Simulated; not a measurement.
A structure of CaF2-ML on CaF2-ML (facing F atop F, which symmetry holds and which is mostly a maximum against sliding; CaF2-ML a predicted or substrate-bound sheet, here free) off equilibrium:

```yaml
crystal:
  lattice:
    - [3.59184, 0.00000, 0.00000]
    - [-1.79592, 3.11062, 0.00000]
    - [0.00000, 0.00000, 25.10000]
  atoms:
    - { symbol: F, position: [0.66667, 0.33333, 0.35857] }
    - { symbol: Ca, position: [0.00000, 0.00000, 0.39641] }
    - { symbol: F, position: [0.33333, 0.66667, 0.43426] }
    - { symbol: F, position: [0.33333, 0.66667, 0.56574] }
    - { symbol: Ca, position: [0.00000, 0.00000, 0.60359] }
    - { symbol: F, position: [0.66667, 0.33333, 0.64143] }
```

The numbers are results of PBE+D3(BJ) (plane waves to 420 eV, PAW), not measurements. Spin–orbit coupling is left out. Its k-point mesh 9×9×1, Fermi–Dirac width 0.01 eV. A dipole correction is on.

Q: What forces act on the atoms (eV/Å, in the order given)?

A: 
| atom | Fx | Fy | Fz |
|---|---|---|---|
| F1 | 0.000 | 0.000 | -0.076 |
| Ca2 | 0.000 | 0.000 | 0.024 |
| F3 | 0.000 | 0.000 | 0.065 |
| F4 | 0.000 | 0.000 | -0.065 |
| Ca5 | 0.000 | 0.000 | -0.024 |
| F6 | 0.000 | 0.000 | 0.076 |
